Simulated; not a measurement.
wurtzite AlAs, (0001) cell, strained to GaAs +1.0% (AlAs held in this type, which need not be the stable form; held in plane at the lattice of GaAs strained by +1 %): strain +1.19 and +1.19 % in plane, -0.52 % along the normal after relaxing.

```xyz
4
Lattice="4.0901 0.0000 0.0000 -2.0450 3.5421 0.0000 0.0000 0.0000 6.6074" Properties=species:S:1:pos:R:3 pbc="T T T"
Al     0.0000     2.3614    -0.0035
As     0.0000     2.3614     2.4878
Al     2.0450     1.1807     3.3002
As     2.0450     1.1807     5.7915
```

Methods: PBE (plane waves to 420 eV, PAW); HSE06 (plane waves to 420 eV, PAW); HSE06 with spin-orbit coupling (plane waves to 420 eV, PAW). Geometries and values that name no level are of the first. Values not marked SOC have no spin–orbit coupling; PBE gaps are too small against experiment. Its k-point mesh 6×6×3, Fermi–Dirac width 0.01 eV. HSE06 ran on meshes of its own (6×6×3); its edges and gaps are taken over the mesh and over extra points off it, mostly where PBE has its edges.

All levels ran on one geometry.

| level | mesh | gap (eV) | valence edge over the mean potential (eV) | conduction edge (eV) |
|---|---|---|---|---|
| HSE06 | 6×6×3 | 2.22 | 0.58 | 2.80 |
| HSE06+SOC | 6×6×3 | 2.11 | 0.69 | 2.80 |
